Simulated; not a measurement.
Consider As in the A7 type structure (space group R-3m, No. 166; layered).

```
As
1.0
    1.88053     1.08572     3.57784
   -1.88053     1.08572     3.57784
    0.00000    -2.17144     3.57784
As
2
Direct
  0.22600   0.22600   0.22600
  0.77400   0.77400   0.77400
```

Level of theory: r2SCAN+rVV10 (plane waves to 500 eV, PAW, scalar-relativistic without spin-orbit coupling).

One change was made to it. Results:

```tsv
quantity	base	after
space group	R-3m (No. 166)	Fm-3m (No. 225)
volume per atom	21.91 Å³	10.41 Å³
```

Task: What was done to the base?
(A) As → Si
(B) As → Ga
(C) As → Rh
(D) As → Ni

Result: D, As → Ni. For comparison, the volume per atom in the other runs: As → Si gives 16.07 Å³; As → Ga gives 18.19 Å³; As → Rh gives 15.68 Å³.

The magnetic state is the one reached from the starting moments; the real material's order can differ, and small cells can't hold many antiferromagnetic ones. Relaxations started from symmetric cells, and stability against distortions was not tested. As relaxed here, Si and Rh are hypothetical phases, not in the database extracts checked. Spin-polarised in the final run: Ni; the other runs are not. Si (to Pm-3m), Ga and Rh (to Pm-3m) changed shape or symmetry markedly on relaxing and may have left the parent's structure type. This is not the structure that Ga has at room temperature and ambient pressure.

The program is a quantum-chemistry and plane-wave code.
